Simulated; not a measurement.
**BaS, pressure series**

Start from BaS in the rock salt structure (space group Fm-3m, No. 225; a = 6.331 Å).

Cell and atoms are relaxed at each pressure.

Level of theory: PBEsol (plane waves to 420 eV, PAW, no SOC).

Computed cases, in order: pressure −2 GPa; pressure −1 GPa; 0 GPa (base); pressure 0.3 GPa; pressure 0.7 GPa; pressure 1.5 GPa; pressure 3 GPa; pressure 5 GPa; pressure 7.5 GPa; pressure 10 GPa.

Task: Between which two neighbouring cases does the gap turn between direct and indirect?

Result: Between pressure 5 GPa (1.86 eV, indirect, Γ → X) and pressure 7.5 GPa (1.76 eV, direct at X). The whole series: pressure −2 GPa: 2.11 eV, indirect, Γ → X; pressure −1 GPa: 2.08 eV, indirect, Γ → X; 0 GPa (base): 2.04 eV, indirect, Γ → X; pressure 0.3 GPa: 2.03 eV, indirect, Γ → X; pressure 0.7 GPa: 2.01 eV, indirect, Γ → X; pressure 1.5 GPa: 1.98 eV, indirect, Γ → X; pressure 3 GPa: 1.93 eV, indirect, Γ → X; pressure 5 GPa: 1.86 eV, indirect, Γ → X; pressure 7.5 GPa: 1.76 eV, direct at X; pressure 10 GPa: 1.65 eV, direct at X.

Load acts through the strain it causes; cell and atoms are relaxed under it. Whether these cells are dynamically stable was not tested. Competing high-pressure phases were not computed.

The program is a code for electronic structure.
